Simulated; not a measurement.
Structure of amorphous IGZO (In9Ga9Zn9O36) (periodic cell):

```
GaInZnO4
1.0
    9.31575     0.00000     0.00000
    0.00000     9.31575     0.00000
    0.00000     0.00000     9.31575
In Ga Zn O
9 9 9 36
Direct
  0.19477   0.31738   0.60187
  0.79083   0.32946   0.02285
  0.49731   0.94661   0.81928
  0.11710   0.46583   0.25979
  0.52134   0.58850   0.03507
  0.22645   0.81264   0.06102
  0.40287   0.25305   0.10182
  0.03253   0.77500   0.41776
  0.85963   0.09210   0.72811
  0.83259   0.25444   0.38396
  0.90309   0.98499   0.12152
  0.40441   0.77146   0.40088
  0.46189   0.11725   0.46799
  0.56114   0.94266   0.15801
  0.14700   0.11546   0.91561
  0.16702   0.44974   0.92940
  0.13831   0.10748   0.31723
  0.74262   0.59205   0.35673
  0.89018   0.64552   0.05569
  0.72889   0.74017   0.71146
  0.54467   0.30588   0.76519
  0.43891   0.44604   0.43256
  0.74494   0.93153   0.41100
  0.37826   0.62753   0.71383
  0.21027   0.95435   0.64839
  0.04773   0.67660   0.76582
  0.85735   0.44993   0.68272
  0.94940   0.10865   0.96785
  0.52735   0.07451   0.01877
  0.53890   0.70605   0.82958
  0.41278   0.42588   0.65314
  0.53320   0.61979   0.36865
  0.06951   0.45036   0.73294
  0.30095   0.46804   0.11573
  0.36674   0.80560   0.59556
  0.85194   0.61535   0.82336
  0.72042   0.54861   0.14441
  0.23046   0.77652   0.30008
  0.03875   0.27552   0.37292
  0.77992   0.74435   0.49486
  0.77820   0.42668   0.47657
  0.25673   0.10290   0.48041
  0.77821   0.10980   0.51014
  0.51514   0.94920   0.36165
  0.22947   0.48727   0.44915
  0.22387   0.09849   0.13794
  0.98883   0.97654   0.31104
  0.48790   0.12254   0.66583
  0.76484   0.29287   0.79275
  0.26427   0.27622   0.90087
  0.72109   0.93341   0.78728
  0.44631   0.78693   0.10641
  0.00235   0.44191   0.05075
  0.94806   0.61470   0.29262
  0.04324   0.82988   0.62950
  0.00406   0.82004   0.04002
  0.79034   0.19355   0.19949
  0.08371   0.13350   0.71059
  0.26527   0.95231   0.86988
  0.22476   0.64108   0.88564
  0.74499   0.88285   0.19062
  0.55847   0.37270   0.97373
  0.47623   0.26346   0.33210
```

Methods: PBE, scalar-relativistic without spin-orbit coupling; r2SCAN, scalar-relativistic without spin-orbit coupling; HSE06, scalar-relativistic without spin-orbit coupling. Neutral PBE cell, which sets geometry, pressure and energy: sampling: a 2×2×2 Γ-centred mesh; Fermi-Dirac width 0.02 eV; no spin polarisation. Exact exchange is cut at the faces of this 9 Å cell, which leaves hybrid gaps a finite-size error.

The cell was made by melting and quenching with the CHGNet potential and then relaxed with DFT. O atoms were pushed apart under 1.9 Å during the dynamics, to hinder bonds among them. The hot cell started wider than the set density and was brought back towards it in steps. It is the lowest in DFT energy of 2 quenches. It is a model cell: composition and starting density were chosen by hand, and all elements were melted together. No dispersion term was used. Its density started from a set value of 5.80 and ended at 5.80 g/cm³. The simulated quench (nominally 84 K/ps over its main leg) is rapid and tends to freeze in more defects than a deposited or slowly cooled glass has. One small periodic cell is one sample of the glass; other quenches scatter about these values. The volume was held where the preparation left it.

### Question
Give the pressure, the energy against reference phases and the spacing of the highest filled and lowest empty levels.

### Answer

```json
{
 "Pressure on a 2×2×2 Γ-centred mesh": "-0.64 GPa",
 "Largest force and stress component on that mesh (the relaxation ran on the zone centre alone)": "0.08 eV/Å and 3.7 GPa",
 "Energy relative to spinel ZnGa2O4 + bixbyite In2O3 + wurtzite ZnO (lowest mix at this level among the phases computed, not always the ambient ones)": "0.140 eV/atom",
 "Gap on a 2×2×2 Γ-centred mesh (PBE)": "0.74 eV",
 "Gap at the zone centre (PBE)": "0.77 eV",
 "Gap at the zone centre (r2SCAN)": "1.22 eV",
 "Gap at the zone centre (HSE06)": "2.37 eV",
 "Distance between the nearest levels spread over more than a fifth of the atoms or a third of the atoms of their main element (six at least) (PBE, zone centre)": "0.77 eV"
}
```

### Question
At PBE and the zone centre, how localised are the states just below and above the Fermi level (participation number: the atoms over which a state spreads)?

### Answer
The highest filled state is spread over 14.8 atoms' worth, largest on O36, with weights by element (charge in smoothed Voronoi cells) O 0.79, Zn 0.19, In 0.01. The lowest empty state is spread over 57.7 atoms' worth, largest on In5, with weights by element (charge in smoothed Voronoi cells) O 0.50, In 0.23, Zn 0.15.

Cut-offs for bonds: In-In 3.12 Å, In-Ga 2.90 Å, In-Zn 2.90 Å, In-O 2.88 Å, Ga-Ga 2.68 Å, Ga-Zn 2.68 Å, Ga-O 2.46 Å, Zn-Zn 2.68 Å, Zn-O 2.60 Å, O-O 1.58 Å. Two cations that share two anions don't count as bonded, nor two that share one unless they lie closer than In-In 3.04 Å, In-Ga 2.82 Å, In-Zn 2.82 Å, Ga-Ga 2.61 Å, Ga-Zn 2.61 Å, Zn-Zn 2.61 Å.

Added carriers, by PBE, scalar-relativistic without spin-orbit coupling on the zone centre alone. Charged cells keep the cell fixed and stand in a uniform background, with no image correction, at a width of 0.01 eV; where the count is odd the moment is locked at 1 μB, unless the neutral cell bore moments. Each starts from the undistorted neutral geometry alone. PBE's self-interaction favours spread-out carriers, so it can miss traps that a hybrid finds.

### Question
What happens at PBE when the cell takes an extra electron and the atoms relax?

### Answer
Relaxation lowers the charged cell by 0.01 eV. The largest moves are In1 0.01 Å, O56 0.01 Å, O55 0.01 Å, O49 0.01 Å. The level that holds the added charge spreads over 57.8 atoms' worth, most on In5 (weight 0.03): a carrier spread over the cell. No bond crosses its cut-off with a change of over 0.15 Å (metal-metal contacts aside). Made neutral again at that geometry, the cell lies +0.00 eV from the neutral start.

### Question
What happens at PBE when the cell takes a hole and the atoms relax?

### Answer
Relaxation lowers the charged cell by 0.06 eV. The largest moves are O35 0.06 Å, O52 0.06 Å, In8 0.05 Å, In3 0.05 Å. The level that was emptied spreads over 18.0 atoms' worth, most on O36 (weight 0.12): a carrier spread over the cell. No bond crosses its cut-off with a change of over 0.15 Å (metal-metal contacts aside). Made neutral again at that geometry, the cell lies +0.08 eV from the neutral start (a closed shell was imposed there, with levels 0.57 eV apart, so this is an upper bound).
